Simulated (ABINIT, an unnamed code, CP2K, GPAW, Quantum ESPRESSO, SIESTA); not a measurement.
**the (111) slab of WC (cut from a parent of space group no. 187; 8 atoms in the cell) computed with different codes at matched settings**

Self-consistent single point, at a second geometry (atoms moved at random). First geometry:

```yaml
crystal:
  lattice:
    - [4.06927, 0.00000, 0.00000]
    - [0.93552, 3.96028, 0.00000]
    - [0.00000, 0.00000, 14.54020]
  atoms:
    - { symbol: W, position: [0.41605, 0.41605, 0.38848] }
    - { symbol: W, position: [0.81170, 0.81170, 0.47770] }
    - { symbol: W, position: [0.20734, 0.20734, 0.56691] }
    - { symbol: W, position: [0.60298, 0.60298, 0.65613] }
    - { symbol: C, position: [0.88490, 0.55157, 0.34387] }
    - { symbol: C, position: [0.28054, 0.94721, 0.43309] }
    - { symbol: C, position: [0.67618, 0.34285, 0.52230] }
    - { symbol: C, position: [0.07182, 0.73849, 0.61152] }
```

Second geometry:
```yaml
crystal:
  lattice:
    - [4.06927, 0.00000, 0.00000]
    - [0.93552, 3.96028, 0.00000]
    - [0.00000, 0.00000, 14.54020]
  atoms:
    - { symbol: W, position: [0.42424, 0.40580, 0.38670] }
    - { symbol: W, position: [0.78264, 0.82629, 0.47951] }
    - { symbol: W, position: [0.22483, 0.21037, 0.57022] }
    - { symbol: W, position: [0.59809, 0.60142, 0.65709] }
    - { symbol: C, position: [0.89452, 0.55239, 0.34232] }
    - { symbol: C, position: [0.27216, 0.94409, 0.43074] }
    - { symbol: C, position: [0.67652, 0.34088, 0.52373] }
    - { symbol: C, position: [0.07851, 0.73693, 0.60968] }
```

Shared settings, as the unnamed code writes them: kpoints.mp_grid.grid = 5 5 1; scf.occupations.method = fermi_dirac; scf.occupations.width = 0.05 eV. Potentials and cutoffs stand in the table.

```json
[
 {"code": "Quantum ESPRESSO", "model": "PBE, PseudoDojo standard norm-conserving (PBE) pseudopotentials", "ΔF from the first geometry (meV/atom)": "72.3", "largest force (eV/Å)": "3.625", "cutoff": "85 Ry"},
 {"code": "unnamed code", "model": "PBE, PAW files", "ΔF from the first geometry (meV/atom)": "72.3", "largest force (eV/Å)": "3.617", "cutoff": "default"},
 {"code": "CP2K", "model": "PBE, GPW, DZVP-MOLOPT-SR-GTH basis, GTH-PBE potentials (GTH_POTENTIALS)", "ΔF from the first geometry (meV/atom)": "74.7", "largest force (eV/Å)": "3.600", "cutoff": "grid 500 Ry"},
 {"code": "ABINIT", "model": "PBE, PAW (JTH v2.0 PBE PAW)", "ΔF from the first geometry (meV/atom)": "72.1", "largest force (eV/Å)": "3.640", "cutoff": "42 Ry"},
 {"code": "SIESTA", "model": "GGA PBE, numerical atomic orbitals DZP, PseudoDojo PBE standard norm-conserving potentials (rewritten from UPF to PSML)", "ΔF from the first geometry (meV/atom)": "70.8", "largest force (eV/Å)": "3.879", "cutoff": "grid 400 Ry"},
 {"code": "GPAW", "model": "PBE, GPAW PAW datasets PBE (gpaw-data 1.0.1)", "ΔF from the first geometry (meV/atom)": "72.4", "largest force (eV/Å)": "3.627", "cutoff": "900 eV"}
]
```

Size of the force on each atom (eV/Å): Sizes of forces hide their directions.

```tsv
code	W1	W2	W3	W4	C5	C6	C7	C8
Quantum ESPRESSO	2.565	3.625	2.154	3.099	2.411	1.149	1.250	0.742
unnamed code	2.563	3.617	2.152	3.114	2.415	1.153	1.253	0.736
CP2K	2.631	3.600	2.163	3.265	2.574	1.249	1.223	0.668
ABINIT	2.554	3.640	2.169	3.078	2.392	1.125	1.263	0.747
SIESTA	2.699	3.879	2.276	2.773	2.334	1.032	1.328	0.896
GPAW	2.557	3.627	2.170	3.122	2.404	1.143	1.257	0.734
```

On the unnamed code's run: spin-orbit coupling is off. Spin polarisation is off. The two faces of this cut differ, and no dipole correction was used.

The spread over the programs that give each value: ΔF from the first geometry within 3.9 meV/atom; largest force within 0.279 eV/Å.

CP2K and SIESTA use small atom-centred bases, whose incompleteness enters pressures, forces and empty levels differently from a plane-wave cutoff. In the force vectors, CP2K (by 0.172) and SIESTA (by 0.382) lie more than 0.08 eV/Å from the median of the plane-wave programs.

The starting cell comes from a database of computed structures (which also holds hypothetical and non-ambient phases and stackings), without a prior relaxation at this level. The slab is cut from that crystal, and its faces are unrelaxed. Its lattice was rescaled in the plane by a random factor within 2.5 % of one. For this run, on top of that: atoms moved at random.

Keys are those of the unnamed code.
